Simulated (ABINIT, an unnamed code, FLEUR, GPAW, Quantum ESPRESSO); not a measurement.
**One structure in several programs: LaNi2B2C (I4/mmm, 6 atoms in the cell)**

Self-consistent single point, at a second geometry (lattice scaled by 0.98). First geometry:

```
LaNi2B2C
1.0
   -1.88921     1.88921     4.90920
    1.88921    -1.88921     4.90920
    1.88921     1.88921    -4.90920
La Ni B C
1 2 2 1
Direct
  0.00000   0.00000   0.00000
  0.75000   0.25000   0.50000
  0.25000   0.75000   0.50000
  0.34813   0.34813   0.00000
  0.65187   0.65187   0.00000
  0.50000   0.50000   0.00000
```

Shared settings, as the unnamed code writes them: kpoints.mp_grid.grid = 8 8 8; scf.occupations.method = fermi_dirac; scf.occupations.width = 0.1 eV. Potentials and cutoffs stand in the table.

```json
[
 {"code": "Quantum ESPRESSO", "model": "LDA (PZ), GBRV 1.5 ultrasoft (LDA) pseudopotentials", "ΔF from the first geometry (meV/atom)": "-12.4", "pressure (GPa)": "2.97", "largest force (eV/Å)": "0.544", "cutoff": "50 Ry"},
 {"code": "unnamed code", "model": "LDA (PW92), PAW files made with PBE", "ΔF from the first geometry (meV/atom)": "-14.5", "pressure (GPa)": "2.43", "largest force (eV/Å)": "0.539", "cutoff": "default"},
 {"code": "ABINIT", "model": "LDA (PW92), PAW (JTH v2.0 LDA PAW)", "ΔF from the first geometry (meV/atom)": "-11.5", "pressure (GPa)": "-1.36", "largest force (eV/Å)": "0.523", "cutoff": "60 Ry"},
 {"code": "GPAW", "model": "LDA (Perdew-Wang 92), GPAW PAW datasets LDA (gpaw-data 1.0.1)", "ΔF from the first geometry (meV/atom)": "-11.7", "pressure (GPa)": "–", "largest force (eV/Å)": "0.523", "cutoff": "950 eV"},
 {"code": "FLEUR", "model": "LDA (Perdew-Zunger), all-electron FLAPW (FLEUR), scalar-relativistic valence", "ΔF from the first geometry (meV/atom)": "-10.6", "pressure (GPa)": "–", "largest force (eV/Å)": "0.573", "cutoff": "Kmax 4.6 1/bohr"}
]
```

For ABINIT (by 4.4 GPa) the energy change implies a higher mean pressure, against the two pressures, than for the other programs: a sign of finite-basis (Pulay) stress.

A dash marks a value that a program does not give, or that is left out as unsure.

On the unnamed code's run: spin polarisation is off.

The spread over the programs that give each value: ΔF from the first geometry within 3.9 meV/atom; pressure within 4.33 GPa; largest force within 0.050 eV/Å.

FLEUR treats all electrons, but the usual bases taken here (sphere radii, linearisation, local orbitals, empty states) were not tested for convergence, so the values are no reference for the others. The unnamed code's pressure is given at a fixed set of plane waves, as the other plane-wave codes print theirs; with its correction for the finite basis it is 2.57 GPa. The pressure of GPAW is left out: its cutoff lies under the one at which its stress was checked. The same LDA comes in different parametrisations, which differ slightly. In the pressure, ABINIT (by 3.79) lies more than 1 GPa from the median of the plane-wave programs.

The starting cell comes from a database of computed structures (which also holds hypothetical and non-ambient phases and stackings), without a prior relaxation at this level. For this run, on top of that: lattice scaled by 0.98.

Left out of this page: Elk (not drawn, or without a comparable value).

Keys are those of the unnamed code.
